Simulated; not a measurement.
# MgO: O vacancy, symmetric start

Base system: a 16-atom supercell of MgO in the rock salt structure (space group Fm-3m, No. 225; a = 4.204 Å) at its relaxed geometry.

Perturbation: one O atom is removed, atoms relaxed at fixed cell.

Method: r2SCAN (PAW, no spin-orbit coupling). Γ-centred 5×5×5 mesh, Fermi–Dirac width 0.01 eV.

The energy gained by relaxation is 0.00 eV and the largest displacement of a host atom from its site in the perfect cell amounts to 0.01 Å. The mean distance from the defect site to its nearest host atoms stays essentially unchanged (2.10 Å before relaxation, 2.11 Å after).

Cost of the whole job for the changed cell (relaxation, final SCF and bands): around 2.2 core-minutes (rough).

The cell is small, so the values are those of an ordered compound at a high defect concentration; dilute-limit values will differ. The defect started on the symmetric site and kept its symmetry, so it may sit on a saddle. The defect cell is neutral and was run spin-polarised; it ends with 0.0 μB, as expected for the neutral O vacancy in MgO, whose two trapped electrons pair up.
